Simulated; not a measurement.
System: BaS3 (P-42₁m, No. 113). Method: PBE0 (PAW).

Run with plane-wave cutoff 460 eV, 4×4×6 k mesh (along the axes of the cell as run), Fermi–Dirac smearing 0.01 eV, scalar-relativistic PAW data made under PBE.

Computed at the level's own relaxed cell.

Task: Predict the band gap, equilibrium lattice constant a and lattice parameter c.

Result: 
* **band gap**: 3.20 eV
* **equilibrium lattice constant a**: 6.907 Å
* **lattice parameter c**: 4.207 Å

Spin–orbit coupling is not included.
